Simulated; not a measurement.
Consider a (111) superlattice of 17 double layers of GaP and 1 of InP (both in the zinc blende type), in-plane lattice that of GaAs; the cell holds Ga17P18In1.

All values below come from PBE (plane waves to 420 eV, PAW). Spin–orbit coupling is left out; PBE gaps are too small against experiment. Its k-point mesh 9×9×1, Fermi–Dirac width 0.01 eV.

### Question
Predict its period and gap.

### Answer
| Item | Value |
|---|---|
| period | 56.66 Å |
| in-plane lattice vector | 4.063 Å |
| strain of bulk GaP held on this lattice, in plane and along the normal | +4.36 %, then -1.65 % |
| strain of bulk InP held on this lattice, in plane and along the normal | -3.59 %, then +2.09 % |
| PBE gap of the superlattice over the mesh and listed points off it | 0.72 eV |
